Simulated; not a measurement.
Crystal: RbCl (Fm-3m, rock salt, 2 atoms a cell, 36.2 Å³ an atom); planes in its conventional cell.

All values below come from r2SCAN (plane waves, PAW).

No gap correction and no spin-orbit coupling; mid-gap values are interpolated between computed energies.

```json
[
 {"plane": "(111)", "area of the cell (Å²)": "19.0", "mid-gap κ (1/Å)": "0.45", "largest κ in the gap (1/Å)": "0.45"},
 {"plane": "(001)", "area of the cell (Å²)": "21.9", "mid-gap κ (1/Å)": "…", "largest κ in the gap (1/Å)": "…"}
]
```

The slowest decay depends on the direction. Supply the withheld values.


- (001), mid-gap κ (1/Å): 0.38
- (001), largest κ in the gap (1/Å): 0.38
